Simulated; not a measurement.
Starting structure for a constructed model of the (0001) surface of hcp Ti, a layer of Mn in place of the second plane (bottom of the slab: a bare face, its two planes held).

```
CELL_PARAMETERS angstrom
      2.93864     0.00000     0.00000
     -1.46932     2.54493     0.00000
      0.00000     0.00000    27.50000
ATOMIC_POSITIONS crystal
  Ti 0.66667 0.33333 0.29315
  Ti 0.33333 0.66667 0.37772
  Ti 0.66667 0.33333 0.46230
  Ti 0.33333 0.66667 0.54687
  Mn 0.66667 0.33333 0.62686
  Ti 0.33333 0.66667 0.70685
```

Method: PBE (plane waves to 420 eV, PAW).

Model: 6-atom slab, 11.4 Å thick at the start, 15x15x1 mesh, Fermi-Dirac 0.1 eV, dipole correction, 2 atoms held, the rest relaxed; start symmetry kept, larger cells not searched; spin-polarised, no spin-orbit, no U. Held atoms (counted from 1): 1, 2.

Problem. Which atoms move most when this structure relaxes, how far, and what energy is gained?

Solution. the energy falls by 0.32 eV. The run ends with a total moment of 0.0 μB a cell, but it isn't non-magnetic: the outermost Ti atoms carry opposed moments (0.5 μB on Ti1, −0.4 μB on Ti6), while Mn, started at 4 μB, keeps only 0.1 μB. It is one candidate, not shown to be the stable structure of the face. Moves over a fifth of the largest (Å, atoms counted from 1):

```json
[
 {"atom": "Ti6", "Δx": "0.00", "Δy": "0.00", "Δz": "-0.75"},
 {"atom": "Mn5", "Δx": "0.00", "Δy": "0.00", "Δz": "-0.27"}
]
```

Path of the relaxation:

```json
[
 {"step": "1", "E − E_final (eV)": "0.323", "largest force component (eV/Å)": "0.620"},
 {"step": "2", "E − E_final (eV)": "0.221", "largest force component (eV/Å)": "0.314"},
 {"step": "3", "E − E_final (eV)": "0.159", "largest force component (eV/Å)": "0.474"},
 {"step": "4", "E − E_final (eV)": "0.024", "largest force component (eV/Å)": "0.361"},
 {"step": "5", "E − E_final (eV)": "0.007", "largest force component (eV/Å)": "0.240"},
 {"step": "6", "E − E_final (eV)": "0.003", "largest force component (eV/Å)": "0.179"},
 {"step": "7", "E − E_final (eV)": "0.000", "largest force component (eV/Å)": "0.025"},
 {"step": "8", "E − E_final (eV)": "0.000", "largest force component (eV/Å)": "0.001"}
]
```
